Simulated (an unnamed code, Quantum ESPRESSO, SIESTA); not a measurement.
## Code comparison for CaCoF6 (R-3, 8 atoms in the cell)

Self-consistent single point, at a second geometry (lattice scaled by 0.98). First geometry:

```
CELL_PARAMETERS angstrom
      2.62127     1.51339     4.73556
     -2.62127     1.51339     4.73556
      0.00000    -3.02678     4.73556
ATOMIC_POSITIONS crystal
  Ca 0.50000 0.50000 0.50000
  Co 0.00000 0.00000 0.00000
  F  0.64034 0.91940 0.21495
  F  0.35966 0.08060 0.78505
  F  0.21495 0.64034 0.91940
  F  0.78505 0.35966 0.08060
  F  0.91940 0.21495 0.64034
  F  0.08060 0.78505 0.35966
```
Moments meant for the start (each program seeds them in its own way; μB, in the order of the atoms Ca Co F F F F F F): 0.0 3.0 0.0 0.0 0.0 0.0 0.0 0.0.

Shared settings, as the unnamed code writes them: kpoints.mp_grid.grid = 4 4 4; scf.occupations.method = fermi_dirac; scf.occupations.width = 0.0037 Ry. Potentials and cutoffs stand in the table.

```json
[
 {"code": "Quantum ESPRESSO", "model": "PBEsol, SSSP 1.1.2 efficiency (PBE) pseudopotentials", "ΔF from the first geometry (meV/atom)": "21.6", "pressure (GPa)": "5.92", "largest force (eV/Å)": "0.634", "size of the net moment (μB/atom)": "0.53", "cutoff": "50 Ry"},
 {"code": "SIESTA", "model": "GGA PBEsol, numerical atomic orbitals DZP, PseudoDojo PBEsol standard norm-conserving potentials (rewritten from UPF to PSML)", "ΔF from the first geometry (meV/atom)": "-102.3", "pressure (GPa)": "-3.20", "largest force (eV/Å)": "0.920", "size of the net moment (μB/atom)": "0.12", "cutoff": "grid 350 Ry"},
 {"code": "unnamed code", "model": "PBEsol, PAW files made with PBE", "ΔF from the first geometry (meV/atom)": "-21.4", "pressure (GPa)": "-1.89", "largest force (eV/Å)": "0.709", "size of the net moment (μB/atom)": "0.12", "cutoff": "30.9 Ry"}
]
```

The programs are in different spin states, so their energy changes, pressures and forces aren't like for like. Quantum ESPRESSO keeps a large moment at both geometries (4.97 μB per cell at the first), and the unnamed code a small one at both (1.00 μB per cell). SIESTA falls from 4.29 μB per cell at the first geometry to 1.00 at the second, so its ΔF holds a change of spin state on top of the compression, and its low-spin state need not be the lowest.

On the unnamed code's run: the moments shrank to a small part of their start, a low-spin state that need not be the lowest.

The spread over the programs that give each value: ΔF from the first geometry within 123.9 meV/atom; pressure within 9.12 GPa; largest force within 0.286 eV/Å; size of the net moment within 0.41 μB/atom.

SIESTA uses small atom-centred bases, whose incompleteness enters pressures, forces and empty levels differently from a plane-wave cutoff. The unnamed code's pressure is given at a fixed set of plane waves, as the other plane-wave codes print theirs; with its correction for the finite basis it is -1.46 GPa (the shift of 0.43 GPa shows how far the cutoff is from converged).

The starting cell comes from a database of computed structures (which also holds hypothetical and non-ambient phases and stackings), without a prior relaxation at this level. For this run, on top of that: lattice scaled by 0.98.

Keys are those of the unnamed code.
